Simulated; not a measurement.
CdTe under load (space group P6_3mc): band-edge transport data

```xyz
4
Lattice="4.3199 0.0000 0.0000 -2.1599 3.7411 0.0000 0.0000 0.0000 7.1738" Properties=species:S:1:pos:R:3 pbc="T T T"
Cd     0.0000     2.4941     0.0160
Cd     2.1599     1.2470     3.6029
Te     0.0000     2.4941     2.6742
Te     2.1599     1.2470     6.2611
```

Calculation: PBEsol with spin-orbit coupling, rigid bands (plane waves, PAW). Condition of this run: hydrostatic pressure 10 GPa (the target of the relaxation). Geometry: cell and atoms relaxed with PBEsol, then loaded as said.

```
Quantity                                                                                                                                                             Result
---------------------------------------------------------------------------------------------------------------------------------------  ----------------------------------
band gap                                                                                                                                                            0.88 eV
electron conductivity mass (300 K, dilute)                                                                                               0.096 (x), 0.096 (y), 0.079 (z) mₑ
hole conductivity mass (300 K, dilute)                                                                                                      0.27 (x), 0.27 (y), 0.97 (z) mₑ
effective density of states N_c (300 K)                                                                                                                         6.1e17 cm⁻³
effective density of states N_v (300 K)                                                                                                                         5.1e18 cm⁻³
density-of-states mass, electrons                                                                                                                                  0.084 mₑ
density-of-states mass, holes                                                                                                                                       0.35 mₑ
Seebeck coefficient, n-type 1e19 cm⁻³, 300 K                                                                                                                       -59 μV/K
Seebeck coefficient, p-type 1e19 cm⁻³, 300 K                                                                                                                       195 μV/K
best p-type power factor at 300 K for τ = 10 fs (best axis; densities from 1e16 to 1e21 cm⁻³ tried, whether or not they can be reached)         4.7 μW/(cm·K²) at 1e20 cm⁻³
```

Rigid bands; masses and Seebeck coefficients take one relaxation time τ for all states and one kind of carrier; polarons and phonon drag are left out.

CdTe under load (space group P6_3mc) is not the form stable at room temperature and pressure; it is the wurtzite form, held here at a pressure where real CdTe has already turned into denser structures with higher coordination. The data thus describe a hypothetical compressed crystal.
